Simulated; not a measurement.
A structure of (Cd,Mg)S alloy cell CdMgS2 (wurtzite start) off equilibrium:

```
CELL_PARAMETERS angstrom
      8.24934    -0.00016    -0.00013
     -0.00014     7.14416    -0.00005
     -0.00011    -0.00005     6.68622
ATOMIC_POSITIONS crystal
  Mg 0.00167 0.33255 0.99681
  Mg 0.49823 0.33446 0.99865
  Mg 0.25170 0.83388 0.99830
  Cd 0.74819 0.83214 0.99606
  Cd 0.25214 0.16514 0.50308
  Cd 0.74803 0.16813 0.50140
  Mg 0.49801 0.66514 0.50218
  Cd 0.00199 0.66797 0.50167
  S  0.00014 0.33234 0.36479
  S  0.49987 0.34380 0.36860
  S  0.25762 0.82879 0.36865
  S  0.74186 0.82825 0.38195
  S  0.25001 0.16569 0.88636
  S  0.74995 0.17703 0.88386
  S  0.49297 0.66234 0.87166
  S  0.00761 0.66234 0.88398
```

These are PBE (plane waves to 420 eV, PAW) values and carry that method's errors. Scalar-relativistic, without spin–orbit coupling. Its k-point mesh 3×4×4, Fermi–Dirac width 0.01 eV.

Problem. What forces act on the atoms (eV/Å, in the order given), and what is the pressure?

Solution. 
```
atom      Fx      Fy      Fz
----  ------  ------  ------
Mg1    0.016  -0.001  -0.006
Mg2   -0.013   0.037  -0.014
Mg3    0.019  -0.011  -0.005
Cd4    0.005   0.003   0.044
Cd5   -0.004   0.031  -0.096
Cd6    0.000   0.018  -0.071
Mg7   -0.017  -0.008  -0.042
Cd8   -0.008  -0.034  -0.079
S9     0.047  -0.039   0.098
S10   -0.047  -0.015   0.019
S11    0.010   0.036   0.022
S12    0.041   0.023   0.005
S13    0.040  -0.033   0.037
S14   -0.040  -0.015   0.046
S15   -0.052  -0.030   0.003
S16    0.002   0.039   0.038
```

Pressure: -0.23 GPa.
